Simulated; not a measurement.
The reference is PbO2 in the rutile structure (space group P4_2/mnm, No. 136; a = 4.998 Å, c = 3.412 Å). Axes: x, y, z lie along a, b, c of the conventional cell.

The change: the cell is stretched by 1.53 % along z with no lateral relaxation; the atoms relax in the strained cell.

Levels (PAW): PBEsol (420 eV, no spin-orbit coupling); PBEsol+SOC (420 eV, with spin-orbit coupling).

The geometry is relaxed with PBEsol.

PBEsol pressure: -2.4 GPa

Q: What does PBEsol+SOC give at this geometry for the pressure?

A: The pressure decreases by 0.4 GPa to -2.8 GPa.

Single points use the geometry relaxed with PBEsol. The spin-orbit shifts are approximate. Stability against distortions was not tested. The runs without spin-orbit coupling are not spin-polarised.
